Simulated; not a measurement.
The reference is GaN in the zinc blende structure (space group F-43m, No. 216; a = 4.549 Å). Axes: x, y, z lie along the cube axes.

Now apply this change: compressive biaxial strain of 1.06 % in the plane normal to [001], as in epitaxy on a mismatched substrate; the out-of-plane cell vector and the atoms relax.

Levels (PAW): PBE (420 eV, spin-orbit coupling left out); HSE06 (420 eV, spin-orbit coupling left out).

The geometry is relaxed with PBE.

| Item | Value |
|---|---|
| PBE lowest conduction level above the VBM at special points | Γ 1.57 eV; X 3.27 eV; M 3.41 eV |

**Question.** Predict the lowest conduction level above the VBM at special points from HSE06.

**Answer.** The lowest conduction level above the VBM at special points goes from Γ 1.57 eV; X 3.27 eV; M 3.41 eV to Γ 2.79 eV; X 4.36 eV; M 4.50 eV.

Single points use the geometry relaxed with PBE. The levels and masses belong to the bands next to the band gap. Stability against distortions was not tested. This is not the structure that GaN has at room temperature and ambient pressure. Labels are those of the standard path for the cell's own space group.
